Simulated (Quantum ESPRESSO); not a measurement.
Input and output of a self-consistent single point for Fe (Im-3m, 1 atom in the cell) (Quantum ESPRESSO).

Method of the run: PBE, PseudoDojo standard norm-conserving (PBE) pseudopotentials (plane waves; Quantum ESPRESSO).

The change in words: lattice scaled by 0.98; K_POINTS: automatic 10 10 10 0 0 0 → automatic 12 12 12 0 0 0. Reference geometry:
```xyz
1
Lattice="1.4307 1.4307 1.4307 -1.4307 1.4307 1.4307 -1.4307 -1.4307 1.4307" Properties=species:S:1:pos:R:3 pbc="T T T"
Fe     0.0000     0.0000     0.0000
```
Moments meant for the start (each program seeds them in its own way; μB, in the order of the atoms Fe): 2.5.

Reference input (self-consistent single point, DFT, PBE, plane waves, PseudoDojo standard norm-conserving (PBE) pseudopotentials): ecutwfc = 90 Ry; occupations = smearing; smearing = gauss; degauss = 0.0073499 Ry; nspin = 2; potentials = {Fe: Fe.upf}; K_POINTS = automatic 10 10 10 0 0 0; conv_thr = 1e-10 Ry; mixing_beta = 0.2. This run's input differs from it in these lines:

```diff
@@ -10,3 +10,3 @@
  ibrav = 3
- celldm(1) = 5.40724344
+ celldm(1) = 5.29909819
  nat = 1
@@ -29,3 +29,3 @@
 K_POINTS automatic
-10 10 10  0 0 0
+12 12 12  0 0 0
```

Log, with long lists cut:

```
     Self-consistent Calculation

     iteration #  1     ecut=    90.00 Ry     beta= 0.20

     Threshold (ethr) on eigenvalues was too large:
     Diagonalizing with lowered threshold

     total energy              =    -250.66615148 Ry
     estimated scf accuracy    <       0.03347137 Ry

     total magnetization       =     2.19 Bohr mag/cell
     absolute magnetization    =     2.21 Bohr mag/cell

     iteration #  2     ecut=    90.00 Ry     beta= 0.20

     total energy              =    -250.67194244 Ry
     estimated scf accuracy    <       0.01241242 Ry

     total magnetization       =     2.23 Bohr mag/cell
   [... lines left out ...]

     total magnetization       =     2.25 Bohr mag/cell
     absolute magnetization    =     2.30 Bohr mag/cell

   [... 11 blocks of this kind left out ...]

     iteration # 15     ecut=    90.00 Ry     beta= 0.20

     total energy              =    -250.67896642 Ry
     estimated scf accuracy    <          1.8E-10 Ry

     total magnetization       =     2.22 Bohr mag/cell
     absolute magnetization    =     2.36 Bohr mag/cell

     iteration # 16     ecut=    90.00 Ry     beta= 0.20

     Magnetic moment per site  (integrated on atomic sphere of radius R)
     atom   1 (R=0.357)  charge= 14.3637  magn=  2.2841
     End of self-consistent calculation

     Number of k-points >= 100: set verbosity='high' to print the bands.

     the Fermi energy is    19.2606 ev

!    total energy              =    -250.67896642 Ry
     estimated scf accuracy    <          2.6E-12 Ry
     smearing contrib. (-TS)   =      -0.00039128 Ry
     internal energy E=F+TS    =    -250.67857514 Ry

     total magnetization       =     2.22 Bohr mag/cell
     absolute magnetization    =     2.36 Bohr mag/cell

     convergence has been achieved in  16 iterations

     Forces acting on atoms (cartesian axes, Ry/au):

     atom    1 type  1   force =     0.00000000    0.00000000    0.00000000

     Total force =     0.000000     Total SCF correction =     0.000000

          total   stress  (Ry/bohr**3)                   (kbar)     P=       81.13
   0.00055149   0.00000000  -0.00000000           81.13        0.00       -0.00
   0.00000000   0.00055149   0.00000000            0.00       81.13        0.00
  -0.00000000   0.00000000   0.00055149           -0.00        0.00       81.13

   JOB DONE.
```

The run converged in 16 iterations. Against the reference run the free energy goes up by 2.9 meV/atom, the pressure goes from -5.68 to 8.11 GPa and the size of the net moment hardly changes (2.21 to 2.22 μB/atom). Lattice and k-mesh change together here, so such small differences in energy and moment can't be put down to the compression alone: the mesh error of a metal can be as large.

The starting cell has typed, rounded lattice constants, without a prior relaxation at this level. Its lattice was rescaled by up to half a per cent. For this run, on top of that: lattice scaled by 0.98. With one magnetic atom in the cell only a parallel order is possible. With a pressure of about 8 GPa the cell is away from its equilibrium volume at this level.

Cost on one core of a shared machine: roughly 60 s.
